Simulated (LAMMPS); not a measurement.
MD from the melt across the composition of Cu (fcc) with a share x of Cu sites Ni; each row has its own temperature.

All values are model results, not measurements: classical MD, pair style eam/alloy, file CuNi.eam.alloy (LAMMPS).

```
x                       volume   state                  enthalpy  self-diffusion coefficient of Cu (not corrected for cell size)  T (K)
----  ------------------------  ------  ------------------------  --------------------------------------------------------------  -----
0.1     13.305 ± 0.002 Å³/atom  liquid  -3.1268 ± 0.0003 eV/atom                                     (2.74 ± 0.03) × 10^-5 cm²/s   1330
0.25    13.207 ± 0.001 Å³/atom  liquid  -3.2324 ± 0.0003 eV/atom                                     (2.94 ± 0.03) × 10^-5 cm²/s   1380
0.5   13.0612 ± 0.0006 Å³/atom  liquid  -3.4149 ± 0.0003 eV/atom                                     (2.90 ± 0.03) × 10^-5 cm²/s   1470
0.75    12.847 ± 0.002 Å³/atom  liquid  -3.6147 ± 0.0005 eV/atom                                       (3.3 ± 0.1) × 10^-5 cm²/s   1550
0.9     12.682 ± 0.002 Å³/atom  liquid  -3.7362 ± 0.0003 eV/atom                                     (3.32 ± 0.10) × 10^-5 cm²/s   1610
```

Caution: a run this short can hold a crystal over, or a liquid under, the potential's own melting point, which these runs don't give.

States go by the mean squared displacement: a species diffuses where it passes 1.5 Å², still rises and gives D over 1e-6 cm²/s; a crystal has left its structure where atoms lie 0.35 Å off their sites on average or a cubic box changes its shape by 3 %, or the axial ratios of another lie 8 % off the starting cell's, which the potential's own relaxation can also do.

Errors of D are the spread over four groups of atoms in one short run; a floor of about 5 %, a picked value, is safer.

The ± values are statistical; the model's systematic error is not in them.
